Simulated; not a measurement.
Cell of (GaAs)4/(AlAs)2 wurtzite (11-20) superlattice on GaAs (GaAs and AlAs held in this type, which need not be the stable form), relaxed at this level with a, b, angles of the cell held:

```yaml
crystal:
  lattice:
    - [7.01270, 0.00000, 0.00000]
    - [0.00000, 6.67414, 0.00000]
    - [0.00000, 0.00000, 12.13751]
  atoms:
    - { symbol: Ga, position: [0.99995, 0.00120, 0.00024] }
    - { symbol: As, position: [0.00035, 0.37556, 0.99974] }
    - { symbol: Ga, position: [0.66671, 0.50120, 0.00024] }
    - { symbol: As, position: [0.66632, 0.87556, 0.99974] }
    - { symbol: Ga, position: [0.50026, 0.00127, 0.16694] }
    - { symbol: As, position: [0.50004, 0.37557, 0.16701] }
    - { symbol: Ga, position: [0.16641, 0.50127, 0.16694] }
    - { symbol: As, position: [0.16662, 0.87557, 0.16701] }
    - { symbol: Ga, position: [0.00026, 0.00127, 0.33388] }
    - { symbol: As, position: [0.00004, 0.37557, 0.33381] }
    - { symbol: Ga, position: [0.66641, 0.50127, 0.33388] }
    - { symbol: As, position: [0.66662, 0.87557, 0.33381] }
    - { symbol: Ga, position: [0.49995, 0.00120, 0.50058] }
    - { symbol: As, position: [0.50035, 0.37556, 0.50108] }
    - { symbol: Ga, position: [0.16671, 0.50120, 0.50058] }
    - { symbol: As, position: [0.16632, 0.87556, 0.50108] }
    - { symbol: Al, position: [0.99967, 0.00059, 0.66750] }
    - { symbol: As, position: [0.99931, 0.37380, 0.66753] }
    - { symbol: Al, position: [0.66700, 0.50059, 0.66750] }
    - { symbol: As, position: [0.66736, 0.87380, 0.66753] }
    - { symbol: Al, position: [0.49967, 0.00059, 0.83332] }
    - { symbol: As, position: [0.49931, 0.37380, 0.83329] }
    - { symbol: Al, position: [0.16700, 0.50059, 0.83332] }
    - { symbol: As, position: [0.16736, 0.87380, 0.83329] }
```

Method: PBE (plane waves to 420 eV, PAW). Spin–orbit coupling is left out. Its k-point mesh 5×5×3, Fermi–Dirac width 0.01 eV.

Question: Give the plane-averaged electrostatic potential energy of an electron along the normal (the smooth PAW potential), about its mean over the cell.

Answer: 
```
z (Å) | V (eV)
    0.000 |  -0.91
    0.135 |  -0.93
    0.270 |  -0.94
    0.405 | # -0.83
    0.539 | ##### -0.45
    0.674 | ############# 0.26
    0.809 | ###################### 1.15
    0.944 | ############################## 1.83
    1.079 | ############################## 1.84
    1.214 | ####################### 1.18
    1.349 | ############# 0.28
    1.483 | ##### -0.43
    1.618 | # -0.81
    1.753 |  -0.93
    1.888 |  -0.92
    2.023 |  -0.91
    2.158 |  -0.92
    2.293 |  -0.94
    2.428 | # -0.83
    2.562 | ##### -0.46
    2.697 | ############# 0.23
    2.832 | ###################### 1.11
    2.967 | ############################# 1.80
    3.102 | ############################## 1.83
    3.237 | ####################### 1.18
    3.372 | ############# 0.29
    3.506 | ###### -0.42
    3.641 | # -0.81
    3.776 |  -0.93
    3.911 |  -0.92
    4.046 |  -0.91
    4.181 |  -0.92
    4.316 |  -0.93
    4.450 | # -0.83
    4.585 | ##### -0.47
    4.720 | ############ 0.22
    4.855 | ###################### 1.11
    4.990 | ############################# 1.81
    5.125 | ############################## 1.86
    5.260 | ####################### 1.22
    5.394 | ############## 0.32
    5.529 | ###### -0.41
    5.664 | # -0.81
    5.799 |  -0.94
    5.934 |  -0.93
    6.069 |  -0.91
    6.204 |  -0.92
    6.338 |  -0.94
    6.473 | # -0.85
    6.608 | ##### -0.51
    6.743 | ############ 0.14
    6.878 | ##################### 1.00
    7.013 | ############################ 1.68
    7.148 | ############################# 1.73
    7.283 | ###################### 1.12
    7.417 | ############# 0.30
    7.552 | ####### -0.32
    7.687 | #### -0.55
    7.822 | ##### -0.51
    7.957 | ###### -0.37
    8.092 | ####### -0.30
    8.227 | ###### -0.36
    8.361 | ##### -0.51
    8.496 | #### -0.60
    8.631 | ##### -0.44
    8.766 | ########### 0.10
    8.901 | #################### 0.88
    9.036 | ########################## 1.51
    9.171 | ########################### 1.53
    9.305 | #################### 0.94
    9.440 | ############ 0.15
    9.575 | ###### -0.41
    9.710 | #### -0.60
    9.845 | ##### -0.52
    9.980 | ###### -0.37
   10.115 | ####### -0.30
   10.249 | ###### -0.36
   10.384 | ##### -0.50
   10.519 | #### -0.56
   10.654 | ###### -0.35
   10.789 | ############# 0.24
   10.924 | ##################### 1.06
   11.059 | ############################ 1.70
   11.193 | ############################ 1.71
   11.328 | ##################### 1.06
   11.463 | ############ 0.20
   11.598 | ##### -0.47
   11.733 | # -0.83
   11.868 |  -0.94
   12.003 |  -0.92
```
